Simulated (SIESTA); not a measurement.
Short convergence ladders for Ta (Im-3m, 1 atom in the cell)

```yaml
crystal:
  lattice:
    - [-1.65825, 1.65825, 1.65825]
    - [1.65825, -1.65825, 1.65825]
    - [1.65825, 1.65825, -1.65825]
  atoms:
    - { symbol: Ta, position: [0.00000, 0.00000, 0.00000] }
```

Base method: GGA PBE, numerical atomic orbitals DZP, PseudoDojo PBE standard norm-conserving potentials (rewritten from UPF to PSML) in SIESTA 5.4.2.

Base settings: XC.functional = GGA; XC.authors = PBE; potentials = PseudoDojo PBE standard; PAO.BasisSize = DZP; PAO.EnergyShift = 0.01 Ry; MeshCutoff = 400 Ry; kgrid.MonkhorstPack = 8 8 8; OccupationFunction = MP; OccupationMPOrder = 0; ElectronicTemperature = 1160.45 K.

Core times come from one kind of shared machine, to one figure; runs under 30 s give none.

**The k-point mesh at a smearing width of 0.05 eV**

In this ladder: ElectronicTemperature = 580.23 K.

The second cell is the first with its lattice scaled by 0.98.

Only quantities that move along the ladder and can be compared are tabulated.

| kgrid.MonkhorstPack | free energy less the last step's (meV/atom) | energy of the compressed cell less the first (meV/atom) | pressure (GPa) | core time / last (rough) |
|---|---|---|---|---|
| 5 5 5 | 78.03 | 50.89 | 1.39 | – |
| 6 6 6 | 88.39 | 41.98 | 0.74 | – |
| 7 7 7 | -25.97 | 37.83 | -1.38 | – |
| 9 9 9 | 20.75 | 24.37 | -2.00 | – |
| 10 10 10 | 1.75 | 42.79 | -0.35 | – |
| 15 15 15 | 2.21 | 27.71 | -2.35 | 0.2 |
| 18 18 18 | 0.10 | 28.94 | -2.10 | 0.2 |
| 22 22 22 | 1.78 | 29.79 | -1.92 | 0.5 |
| 27 27 27 | 0.00 | 30.16 | -2.05 | 1 |

Coarsest kgrid.MonkhorstPack that holds the free energy within 5 meV/atom of the last step, with all finer ones: 10 10 10; the step before is off by 21 meV/atom.

Coarsest kgrid.MonkhorstPack that holds the energy of the compressed cell less the first within 1 meV/atom of the last step, with all finer ones: 22 22 22; the step before is off by 1.2 meV/atom.

Coarsest kgrid.MonkhorstPack that holds the pressure within 0.5 GPa of the last step, with all finer ones: 15 15 15, at about 0.2 of the last step's time; the step before is off by 1.7 GPa.

**The width of Fermi-Dirac smearing**

In this ladder: kgrid.MonkhorstPack = 13 13 13; OccupationFunction = FD; OccupationMPOrder = default.

Narrow widths need finer meshes than wide ones, so the last steps can hold mesh noise.

Only quantities that move along the ladder and can be compared are tabulated; pressure and forces are left out, as mesh noise rules them at narrow widths.

```csv
ElectronicTemperature,free energy less the last step's (meV/atom)
11604.5 K,-1611.74
5802.26 K,-452.72
3481.36 K,-176.51
2320.9 K,-80.32
1160.45 K,-17.34
580.23 K,0.00
```

Widest ElectronicTemperature that holds the free energy within 5 meV/atom: not settled: the last two steps still differ by 17 meV/atom, over half the tolerance, so the ladder does not show it.

**The width of Methfessel-Paxton smearing**

In this ladder: kgrid.MonkhorstPack = 13 13 13; OccupationMPOrder = 1.

Narrow widths need finer meshes than wide ones, so the last steps can hold mesh noise.

Only quantities that move along the ladder and can be compared are tabulated; pressure and forces are left out, as mesh noise rules them at narrow widths.

| ElectronicTemperature | free energy less the last step's (meV/atom) |
|---|---|
| 11604.5 K | -20.28 |
| 5802.26 K | -3.33 |
| 3481.36 K | -0.86 |
| 2320.9 K | -0.11 |
| 1160.45 K | 0.28 |
| 580.23 K | 0.00 |

Widest ElectronicTemperature that holds the free energy within 5 meV/atom of the last step, with all finer ones: 5802.26 K; the step before is off by 20 meV/atom.

On the base run: the starting cell has typed, rounded lattice constants, without a prior relaxation at this level. Its lattice was rescaled by up to half a per cent. Spin polarisation is off. Values carry the incompleteness of an atom-centred basis. The base run gives a pressure of about -4 GPa, but its 8 8 8 mesh is too coarse for pressures; the finest meshes above give about -2 GPa, so the cell is somewhat larger than its equilibrium volume at this level.

Left out of this page: 4 runs of the series outside the window shown, repeating another row's setting, or not comparable.
